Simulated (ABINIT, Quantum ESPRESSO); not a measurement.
An ABINIT input for a self-consistent single point of C (P-1, 2 atoms in the cell) (DFT, PBE, plane waves, norm-conserving pseudopotentials (PseudoDojo nc-sr-05 PBE standard)):

```
# C, PseudoDojo nc-sr-05 PBE standard
pp_dirpath "./"
pseudos "C.upf"
acell 3*1.0 Angstrom
rprim
         2.1816330000   -0.0000000000    0.0000000000
        -1.0908160000    1.8893490000    0.0000000000
         0.0000000000    0.0000000000    3.5420850000
natom 2
ntypat 1
znucl 6
typat 1 1
xcart
        -0.0621140414    1.2188889458    0.8888083049
         1.1529310414    0.6704600542    2.6532766951
      Angstrom
ecut 41 Ha
occopt 7
tsmear 0.00183747
nband 9
kptopt 1
ngkpt 14 14 8
nshiftk 1
shiftk 0 0 0
nstep 60
tolvrs 1.0e-12
prtwf 0
prtden 0
enunit 1
```

Question: Translate this input to Quantum ESPRESSO.

Answer: This is the input that was run; spellings and numerical settings could be chosen otherwise.

```fortran
&CONTROL
 calculation = 'scf'
 prefix = 'scf'
 outdir = './work'
 pseudo_dir = './'
 tprnfor = .true.
 tstress = .true.
/
&SYSTEM
 ibrav = 0
 nat = 2
 ntyp = 1
 ecutwfc = 45
 ecutrho = 360
 occupations = 'smearing'
 smearing = 'gaussian'
 degauss = 0.0036749
/
&ELECTRONS
 conv_thr = 1e-8
 mixing_beta = 0.5
/
ATOMIC_SPECIES
C     12.0110  C.pbe-n-kjpaw_psl.1.0.0.UPF
CELL_PARAMETERS {angstrom}
   2.18163300     0.00000000     0.00000000
  -1.09081600     1.88934900     0.00000000
   0.00000000     0.00000000     3.54208500
ATOMIC_POSITIONS {alat}
C    -0.02847135    0.55870485    0.40740505
C     0.52847158    0.30732027    1.21618838
K_POINTS {automatic}
14 14 8  0 0 0
```

Basis, cutoffs, solver keys and any potentials are the target program's own. This input uses DFT, PBE, plane waves, SSSP 1.1.2 efficiency (PBE) pseudopotentials.

The starting cell was generated: these elements placed on a structure prototype, without a prior relaxation; it need not be a known phase or ordering of this composition. Its atoms were displaced at random from the sites of space group no. 194.
